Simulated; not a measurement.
System: interstitial K in KF (Fm-3m) (charge state +1). The step: several atoms move together, K the farthest; the atom moves 2.69 Å along (0.50, 0.00, 0.00) of the unit cell; the moving atom starts with neighbours 4 F at 2.40; 4 K at 2.89 Å and ends with 4 F at 2.40; 4 K at 2.89 Å. A PBE band (plane-wave PAW, the Γ point alone, 64 host sites, 43 SCF runs with any check of the saddle's order, static, no finite-size correction) gives a forward barrier of 0.47 eV. The program found a first-order saddle point. The charge state is imposed; whether it is stable for some Fermi level was not computed. Sites that were not tried may lie lower.

Single points at the band's start and saddle point can refine it. Rough cost of one point, in units of the band's mean SCF on the same machine:

```
Level                                             Cost of one point
------------------------------------------------  -----------------
PBE, a 2×2×2 k-point mesh shifted by half a step            about 8
r2SCAN at 500 eV, the Γ point alone                         about 3
```

Which of these move the barrier by more than 0.1 eV, and how far does each move it?

Not one does. PBE, a 2×2×2 k-point mesh shifted by half a step: +0.01 eV; r2SCAN at 500 eV, the Γ point alone: 0.00 eV. Each functional is compared with PBE at the same k-points.

The program is a first-principles code.
